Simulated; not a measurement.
Base system: CdSiP$_{2}$ in the chalcopyrite structure (space group I-42d, No. 122; a = 5.724 Å, c = 10.582 Å). Axes: x, y, z lie along a, b, c of the conventional cell.

Calculations: PBE (plane waves to 420 eV, PAW, scalar-relativistic without spin-orbit coupling).

Modification: an isotropic linear strain of −2.31 %; the atoms relax in the strained cell.

Task: Predict the stress tensor and what it implies for the stiffness.

Result: Stress of the strained cell less that of the base (GPa, compression positive):
```
   6.23    0.00    0.00
   0.00    6.23    0.00
   0.00    0.00    5.97
```

Then B = −ΔP/(ΔV/V₀) with ΔV/V₀ = -0.0677 gives secant stiffness values (nonlinear terms included at this strain): B (at held cell shape, above the free-shape value) ≈ 91 GPa.

As a check, the harmonic strain energy −½ V₀ Δσ:ε is 29 meV/atom; the computed energy rise is 26 meV/atom.

No phonon test of stability was made.

The program is an electronic-structure code.
